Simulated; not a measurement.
Start from TlBr in the rock salt structure (space group Fm-3m, No. 225; a cell from a computed database, its experimental status unchecked).

```xyz
2
Lattice="0.0000 3.2798 3.2798 3.2798 0.0000 3.2798 3.2798 3.2798 0.0000" Properties=species:S:1:pos:R:3 pbc="T T T"
Tl     0.0000     0.0000     0.0000
Br     3.2798     3.2798     3.2798
```

Level of theory: PBEsol, scalar-relativistic without spin-orbit coupling, earlier PAW set.

One change was made to it. Results:

| quantity | base | after |
|---|---|---|
| shortest interatomic distance | 3.280 Å | 3.191 Å |
| electron mass (principal values) | 0.27, 0.30, 0.30 mₑ (at L) | 0.23, 0.28, 0.28 mₑ (at L) |
| valley order (the lowest conduction-band minima on the path, energy above the VBM, named in the base's zone) | L along ⟨111⟩ 1.84 eV; a point along ⟨110⟩, about 0.6 Å⁻¹ from Γ 2.66 eV | L along ⟨111⟩ 1.48 eV; a point along ⟨110⟩, about 0.6 Å⁻¹ from Γ 2.37 eV |
| density | 6.69 g/cm³ | 7.26 g/cm³ |

### Question
Which of these changes matches the shifts?
A) pressure 2.1 GPa
B) pressure −1 GPa
C) pressure −2 GPa
D) pressure 9 GPa
E) pressure 4.5 GPa

### Answer
A, pressure 2.1 GPa. For comparison, the valley order in the other runs: pressure −1 GPa gives L along ⟨111⟩ 2.05 eV; a point along ⟨110⟩, about 0.7 Å⁻¹ from Γ 2.82 eV; pressure −2 GPa gives L along ⟨111⟩ 2.30 eV; a point along ⟨110⟩, about 0.7 Å⁻¹ from Γ 2.99 eV; a point along ⟨100⟩, about 0.5 Å⁻¹ from Γ 3.67 eV; pressure 9 GPa gives L along ⟨111⟩ 0.64 eV; a point along ⟨110⟩, about 0.7 Å⁻¹ from Γ 1.67 eV; pressure 4.5 GPa gives L along ⟨111⟩ 1.15 eV; a point along ⟨110⟩, about 0.7 Å⁻¹ from Γ 2.09 eV.

With Tl present, leaving out spin-orbit coupling can change the band edges. The levels and masses belong to the bands next to the band gap. Load acts through the strain it causes; cell and atoms are relaxed under it. Masses are band curvatures over ±0.01 Å⁻¹ around the edge. Stability against distortions was not tested. No other phases were tried under pressure. This is not the structure that TlBr has at room temperature and ambient pressure.
